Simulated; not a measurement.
Subject: the energy of one form of Ge over another. The value is E(A) − E(B), in meV per atom.

A: Ge (Fd-3m), a hypothetical open framework of linked Ge4 tetrahedra (T-carbon type), 8 atoms in the cell, k-point mesh 6×6×6 on the run's own vectors.
```xyz
8
Lattice="0.0000 6.4572 6.4572 6.4572 0.0000 6.4572 6.4572 6.4572 0.0000" Properties=species:S:1:pos:R:3 pbc="T T T"
Ge     7.3816     5.5328     5.5328
Ge     5.5328     7.3816     5.5328
Ge     7.3816     7.3816     7.3816
Ge     5.5328     5.5328     7.3816
Ge    10.6102     8.7614    10.6102
Ge     8.7614     8.7614     8.7614
Ge    10.6102    10.6102     8.7614
Ge     8.7614    10.6102    10.6102
```

B: Ge (diamond, Fd-3m), 2 atoms in the cell, k-point mesh 10×10×10 on the run's own vectors.
```
Ge
1.0
    0.00000     2.87995     2.87995
    2.87995     0.00000     2.87995
    2.87995     2.87995     0.00000
Ge
2
Cartesian
  2.87995   2.87995   2.87995
  4.31992   4.31992   4.31992
```

All numbers come from an electronic-structure code, plane waves with PAW, the program's default PAW set, cutoff 420 eV, 500 eV for r2SCAN. The structures are at rest with PBE; other levels are single points on them. Neutral cells; Fermi-Dirac smearing of at most 0.05 eV in the solids, energies taken to zero width. The lattices are those relaxed with PBE, so at other levels the solids can be strained, which adds to the spread. A dispersion term (D3(BJ), or D4 for r2SCAN) was computed beside these levels and is taken off wherever the name lacks it. No zero-point or thermal terms. The structures are the rest points that the relaxations reached, not proven lowest. No phonons were computed, so the higher form may be unstable once its symmetry is let go.

### Question
Estimate the value that r2SCAN returns for this input.

### Answer
1135 meV/atom for A less B, so Ge (diamond, Fd-3m) (B) lies lower.

### Question
What do the other levels give, and how wide is the spread?

### Answer
```
Functional  value (meV/atom)  less r2SCAN
----------  ----------------  -----------
PBE                      952         -183
```

The levels span 183 meV/atom, from PBE (952) to r2SCAN (1135).
